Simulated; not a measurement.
The starting structures come from a database of crystals and need not be the phases stable at ambient conditions.

By PBEsol, the system below comes out a metal.

Consider the following.

```
Co
1.0
    2.48429     0.00000     0.00000
    0.00000     2.48429     0.00000
    1.24214    -1.24214     1.75666
Co
1
Direct
  0.00000   0.00000   0.00000
```

Space group of this cell: Fm-3m, fcc (Cu type). The cell is taken as given; by PBEsol its mean pressure is -8.8 GPa.

Signs of the converged moments (0: under 0.4 μB), in the order of the atoms: +.

Computed with PBEsol (plane waves, PAW).

Varied: the period of the mesh across the current. Costs are rough processor-time ratios of whole runs on one shared host; the tightest setting serves as the reference and is not exact either. The current runs along the normal of (001). The conductance is averaged over energies within 0.1 eV of the Fermi level, which smooths out part of the mesh's error.

```csv
setting,rough cost against the tightest,ballistic conductance per area (both spins) (× 10¹⁵ S/m²)
12×12,about 1/7,1.69
18×18,about 1/6,1.67
28×28,about 1/4,1.68
46×46,about 1/2,1.68
82×82,1,1.68
```

Problem. Which is the loosest setting from which on the ballistic conductance per area (both spins) stays within 0.17 × 10¹⁵ S/m² of the tightest one?

Solution. 12×12; its cost against the tightest setting's is about 1/7. Every setting of the series meets this tolerance; the loosest misses by 0.0066 × 10¹⁵ S/m².
